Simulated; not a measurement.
InP in the zinc blende type, held in plane at the (001) lattices named and relaxed along the normal at PBE; compressive side. Left out are strains over 5 %, unequal in-plane strains and gaps under 0.1 eV.

Computed with PBE (plane waves to 420 eV, PAW). Scalar-relativistic, without spin–orbit coupling; PBE gaps are too small against experiment.

| in-plane lattice of | in-plane strain (%) | PBE gap (eV) |
|---|---|---|
| GaAs -1 % | -4.510 | 0.49 |
| AlAs | -3.850 | 0.49 |
| GaAs | -3.550 | 0.49 |
| Ge | -3.230 | 0.49 |
| InP -2 % | -1.970 | 0.48 |
| GaAs +2 % | -1.620 | 0.47 |

### Question
Does y = a + b x describe these rows, with x the second column and y the third?

### Answer
These rows can't tell. The gap rises by only 0.02 eV, from 0.47 to 0.49 eV, as the compression grows, and rounding to 0.01 eV hides whether it follows a line or levels off.
